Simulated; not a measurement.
Take MgB₂ (space group P6/mmm, No. 191; a = 3.0753 Å, c = 3.5248 Å; relaxed with 0.1 eV smearing) as the base. Axes: x lies along a and z along c of the hexagonal cell.

All numbers come from PBE, spin-orbit coupling left out.

Before the change:

Pressure: 0.0 GPa
Shortest interatomic distance: 1.776 Å
Band gap: zero

It is then changed as follows: uniaxial strain ε_xx = +0.50 %, all other strain components held at zero, atoms relaxed at fixed cell.

Problem. Estimate the effect on the energy relative to the base.

Solution. The energy rises by 0.3 meV/atom.

Problem. Predict the new pressure.

Solution. The pressure (mean of the normal stresses, compression positive) goes from zero to -0.8 GPa.

Problem. How does this affect the shortest interatomic distance?

Solution. The shortest interatomic distance rises by 0.002 Å, from 1.776 Å to 1.778 Å.

Problem. How does this affect the band gap?

Solution. The band gap stays zero.

No phonon test of stability was made. The final runs are not spin-polarised.
